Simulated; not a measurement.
Consider MgSe in the rock salt structure (space group Fm-3m, No. 225).

```
CELL_PARAMETERS angstrom
      0.00000     2.72478     2.72478
      2.72478     0.00000     2.72478
      2.72478     2.72478     0.00000
ATOMIC_POSITIONS crystal
  Mg 0.00000 0.00000 0.00000
  Se 0.50000 0.50000 0.50000
```

Cartesian axes are those of the cell as printed.

The values are results of DFT with PBEsol, PAW potentials and a 420 eV plane-wave cutoff, without spin-orbit coupling, not measurements.

Base values:

The band gap is 1.78 eV and the smallest direct gap is 2.50 eV. The pressure is 0.00 GPa.

The change: tensile biaxial strain of 2.08 % in the plane normal to [111], as in epitaxy on a mismatched substrate; the out-of-plane cell vector and the atoms relax.

Question: Estimate the effect on the band gap.

Answer: The band gap decreases by 0.255 eV (1.78 eV → 1.52 eV).

Question: Predict the new ratio −ε⊥/ε∥.

Answer: The ratio −ε⊥/ε∥ is 0.59.

Question: Predict the new hole mass.

Answer: The hole mass amounts to 0.12 mₑ out of plane, 1.7 mₑ in plane (at Γ).

Question: Predict the new smallest direct gap.

Answer: The smallest direct gap falls by 0.40 eV to 2.10 eV.

Question: How does this affect the pressure?

Answer: The pressure (mean of the normal stresses, compression positive) goes from zero to -1.76 GPa.

Effective masses come from finite differences of ±0.01 Å⁻¹. Whether these cells are dynamically stable was not tested.
